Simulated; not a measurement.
Output of an unnamed-code run (abridged):

```
WARN dft: RAYON_NUM_THREADS=1 ignored (pool sized by the plan → 1); use --threads N
Pseudopotentials: kind: paw
Pseudopotential: La, paw, valence charge 11
Pseudopotential: B, paw, valence charge 3
Crystal: 7 atoms, lattice volume = 71.345 Å³
Basis set: ecut = 420 eV, 1365 PW (Γ), exchange–correlation on 60×60×60 points (8 copies of the dense FFT grid, shifted against one another)
Bands: 22, of which v1, the nominal top of the filled ones, is band 15 counted from 1 (14 counted from 0)
Symmetry: 8 space group operations
Space group: P4mm (ITA 99), of the structure as read, at distance tolerance 4.1e-5 Å
k-points: 75 of 512 (time reversal used)
Initial density: superposition of atomic densities (neutral atoms: chi_scale 0, normalization atom), corrected by the library's trained network
Initial wavefunctions: pseudopotential atomic-orbital guess
Eigensolver: davidson
Functional: x = pbe(κ = 0.804, μ = 0.2195149727645171), c = pbe(β = 0.06672455060314922)
SCF iter   1: F=—  HF=-7189.518032 eV  |F-HF|=—  |Δ(HF+E_count)|=         —  Δρ=3.83e-3  dr2=1.10e-2  ethr=1.77e-3  ⟨swp⟩=4.7  Hψ=7498  notcnv=0
all-band conjugate gradients solve this SCF's bands
preconditioner: auto → Kerker (q_TF=auto, 2.348 Å⁻¹)
SCF iter   2: F=—  HF=-7189.514898 eV  |F-HF|=—  |Δ(HF+E_count)|=   3.13e-3  Δρ=1.69e-3  dr2=1.94e-3  ethr=3.78e-5  ⟨swp⟩=2.5  Hψ=3699  notcnv=0
SCF iter   3: F=—  HF=-7189.514424 eV  |F-HF|=—  |Δ(HF+E_count)|=   4.74e-4  Δρ=4.01e-4  dr2=1.36e-4  ethr=6.68e-6  ⟨swp⟩=2.0  Hψ=3209  notcnv=0
SCF iter   4: F=—  HF=-7189.514423 eV  |F-HF|=—  |Δ(HF+E_count)|=   6.85e-7  Δρ=7.24e-5  dr2=3.80e-6  ethr=4.70e-7  ⟨swp⟩=2.3  Hψ=2410  notcnv=0
SCF iter   5: F=—  HF=-7189.514438 eV  |F-HF|=—  |Δ(HF+E_count)|=   1.47e-5  Δρ=2.07e-5  dr2=3.96e-7  ethr=1.31e-8  ⟨swp⟩=2.4  Hψ=2754  notcnv=0
SCF iter   6: F=-7189.514438 eV  HF=-7189.514438 eV  |F-HF|=3.12e-9  |Δ(HF+E_count)|=   1.65e-7  Δρ=4.07e-6  dr2=8.77e-9  ethr=3.45e-10  ⟨swp⟩=6.0  Hψ=7342  notcnv=0
SCF 1 converged in 6 iterations: F = -7189.514438 eV  dr2 = 8.77e-9
SCF converged after 6 iterations
Free energy (F): -7189.514438 eV
Harris-Foulkes:  -7189.514438 eV  (|F-HF|=3.12e-9)
Internal energy: -7189.488353 eV  (E = F + TS)
E sigma→0 (E₀):  -7189.501396 eV
Entropy (-TS):   -0.026085 eV (-3.726 meV/atom)
Fermi energy:    12.136843 eV
--- Per-component energies (eV) ---
  E_band       = 50.228587
  E_kinetic    = 493.093055
  E_local      = -383.915936  (includes V_loc(G=0)·N_el)
  E_nonlocal   = 166.137906
  E_hartree    = 118.568800
  E_xc         = -335.369188
  E_vxc        = -380.671582  (∫ρ·V_xc dr)
  E_paw        = -5889.781300  (= ΣΔE_a)
  E_vpaw       = -81.553533  (= ΣTr[D̂ρ^β])
  E_aug_tail   = -0.000016  (compensation charges beyond the density's cutoff)
  E_ewald      = -1358.221675
  E_smearing   = -0.026085  (= −TS)
  E_closure    = -0.000000  (closes the sum)
  Σ components = -7189.514438   (vs F -7189.514438, Δ=0.00e0)
--- Forces (eV/Å), atoms counted from 1 ---
  atom   1  La     0.00000000     0.00000000    -0.27840776
  atom   2  B     -0.20131018     0.00000000     0.06293975
  atom   3  B      0.00000000     0.20131018     0.06293975
  atom   4  B      0.00000000    -0.20131018     0.06293975
  atom   5  B      0.20131018     0.00000000     0.06293975
  atom   6  B      0.00000000     0.00000000    -0.18051429
  atom   7  B     -0.00000000     0.00000000     0.20716387
  max |Σ_I F_I| component: 7.96e-7 eV/Å
--- Stress (GPa, compression-positive) ---
        0.853807       0.000000       0.000000
        0.000000       0.853807       0.000000
        0.000000       0.000000       0.908483
  P = ⅓ Tr σ = 0.8720 GPa (8.720 kbar)
  The stress holds the Pulay correction. Without it, at fixed plane waves, as pw.x and ABINIT print it: P = 0.6214 GPa
--- Band table (eV; the first three rows and the last of 75) ---
  k-point 0: bands = ["-20.8308", "-4.5690", "-4.5668", "-4.5668", "-3.3225", "4.2820", "4.6675", "4.6747", "4.6747", "5.1869", "5.2000", "10.3554", "10.3633", "10.3633", "12.3694", "12.3694", "12.3742", "13.7043", "13.7049", "13.9932", "14.1682", "14.1682"]
  k-point 1: bands = ["-20.8271", "-4.7338", "-4.5548", "-4.5548", "-3.1478", "3.4641", "4.6657", "4.6657", "4.7747", "5.2484", "6.1352", "9.9328", "9.9328", "10.4051", "11.6998", "12.8457", "12.8457", "13.7342", "14.0096", "14.0139", "14.1868", "14.1868"]
  k-point 2: bands = ["-20.8182", "-5.0377", "-4.5253", "-4.5253", "-2.8033", "2.5047", "4.6392", "4.6392", "5.0277", "5.4114", "7.4216", "9.2995", "9.2995", "10.5327", "10.7186", "13.4519", "13.4519", "13.7426", "14.0861", "14.1848", "14.2401", "14.2401"]
  k-point 74: bands = ["-20.7581", "-4.8533", "-4.8533", "-4.8523", "-2.4558", "2.1526", "2.1533", "2.1533", "7.4909", "7.4909", "7.4919", "9.7978", "9.7978", "9.7999", "13.6477", "13.9111", "13.9138", "13.9138", "13.9307", "13.9315", "13.9315", "16.5677"]
```

The structure:

```xyz
7
Lattice="4.1475 0.0000 0.0000 0.0000 4.1475 0.0000 0.0000 0.0000 4.1475" Properties=species:S:1:pos:R:3 pbc="T T T"
La     0.0000     0.0000     0.0500
B      3.3222     2.0738     2.0738
B      2.0738     0.8254     2.0738
B      2.0738     3.3222     2.0738
B      0.8254     2.0738     2.0738
B      2.0738     2.0738     3.3222
B      2.0738     2.0738     0.8254
```

Problem. Write an input that gives this output.

Solution. Other spellings and defaults could give the same log, and not every line can be read from it. The input that was run (DFT, PBE, plane waves, default PAW files):

Unnamed-code input:
```yaml
# LaB6
crystal:
  lattice:
    - [4.147520, 0.000000, 0.000000]
    - [0.000000, 4.147520, 0.000000]
    - [0.000000, 0.000000, 4.147520]
  atoms:
    - { symbol: La, position: [0.000000, 0.000000, 0.012055] }
    - { symbol: B, position: [0.801000, 0.500000, 0.500000] }
    - { symbol: B, position: [0.500000, 0.199000, 0.500000] }
    - { symbol: B, position: [0.500000, 0.801000, 0.500000] }
    - { symbol: B, position: [0.199000, 0.500000, 0.500000] }
    - { symbol: B, position: [0.500000, 0.500000, 0.801000] }
    - { symbol: B, position: [0.500000, 0.500000, 0.199000] }
basis:
  ecutwfc: 420.0 eV
kpoints:
  mp_grid:
    grid: [8, 8, 8]
hamiltonian:
  xc: pbe
  pseudopotentials:
    kind: paw
scf:
  occupations:
    method: fermi_dirac
    width: 0.1 eV
output:
  forces: true
  eigenvalues: true
  stress: true
```

The starting cell has typed, rounded lattice constants, without a prior relaxation at this level. Its lattice was rescaled by up to half a per cent. One atom was moved a little off its site on purpose. The unnamed code's pressure includes its estimate of the finite-basis (Pulay) stress.

The unnamed code is an electronic-structure program.
